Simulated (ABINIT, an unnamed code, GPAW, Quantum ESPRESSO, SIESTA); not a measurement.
# One structure in several programs: BaSn (Cmcm, 4 atoms in the cell)

Self-consistent single point.

```
CELL_PARAMETERS angstrom
      2.68307    -6.36291     0.00000
      2.68307     6.36291     0.00000
      0.00000     0.00000     4.71514
ATOMIC_POSITIONS crystal
  Ba 0.13558 0.86442 0.25000
  Ba 0.86442 0.13558 0.75000
  Sn 0.42794 0.57206 0.25000
  Sn 0.57206 0.42794 0.75000
```

Shared settings, as the unnamed code writes them: kpoints.mp_grid.grid = 2 2 2; scf.occupations.method = fermi_dirac; scf.occupations.width = 0.05 eV. Potentials and cutoffs stand in the table.

```tsv
code	model	pressure (GPa)	largest force (eV/Å)	gap on the mesh (eV)	cutoff
SIESTA	GGA PBEsol, numerical atomic orbitals TZP, PseudoDojo PBEsol standard norm-conserving potentials (rewritten from UPF to PSML)	0.89	0.041	–	grid 400 Ry
GPAW	PBEsol, GPAW PAW datasets PBEsol (made by gpaw-setup)	-1.88	0.685	–	550 eV
Quantum ESPRESSO	PBEsol, GBRV 1.5 ultrasoft (PBESOL) pseudopotentials	-1.93	0.665	0.244	40 Ry
unnamed code	PBEsol, PAW files made with PBE	-1.93	0.659	0.244	default
ABINIT	PBEsol, norm-conserving pseudopotentials (PseudoDojo nc-sr-04 PBEsol standard)	-1.94	0.656	0.244	36 Ha
```

Size of the force on each atom (eV/Å): Sizes of forces hide their directions.

```csv
code,Ba1,Ba2,Sn3,Sn4
SIESTA,0.041,0.041,0.011,0.011
GPAW,0.051,0.051,0.685,0.685
Quantum ESPRESSO,0.057,0.057,0.665,0.665
unnamed code,0.063,0.063,0.659,0.659
ABINIT,0.063,0.063,0.656,0.656
```

A dash marks a value that a program does not give, or that is left out as unsure.

No gap is tabulated for SIESTA and GPAW: it is not read from that output, or partly filled or unconverged empty levels leave it unsure.

Gaps are read on the mesh. With only 2 2 2 k-points, bands can cross the Fermi level between the points, so the 0.244 eV doesn't show that the crystal is a semiconductor.

The spread over the programs that give each value: pressure within 2.83 GPa; largest force within 0.644 eV/Å; gap on the mesh within 0.000 eV.

SIESTA uses small atom-centred bases, whose incompleteness enters pressures, forces and empty levels differently from a plane-wave cutoff. The unnamed code's pressure is given at a fixed set of plane waves, as the other plane-wave codes print theirs. In the pressure, SIESTA (by 2.82) lies more than 1 GPa from the median of the plane-wave programs. In the force vectors, SIESTA (by 0.668) lies more than 0.08 eV/Å from the median of the plane-wave programs. Quantum ESPRESSO's cell is turned against the others', so its forces are compared by size only, and these agree closely with the other plane-wave programs'.

On the base mesh (5 5 5) the same programs gave: the unnamed code pressure -1.52 GPa; Quantum ESPRESSO pressure -1.52 GPa; ABINIT pressure -1.52 GPa; GPAW pressure -1.46 GPa; SIESTA pressure 0.94 GPa.

The values differ from the base mesh's, so the mesh still matters here: the table compares the programs at equal settings.

The starting cell comes from a database of computed structures (which also holds hypothetical and non-ambient phases and stackings), without a prior relaxation at this level.

Left out of this page: CP2K (on another mesh); FLEUR (not drawn, or without a comparable value).

Keys are those of the unnamed code.
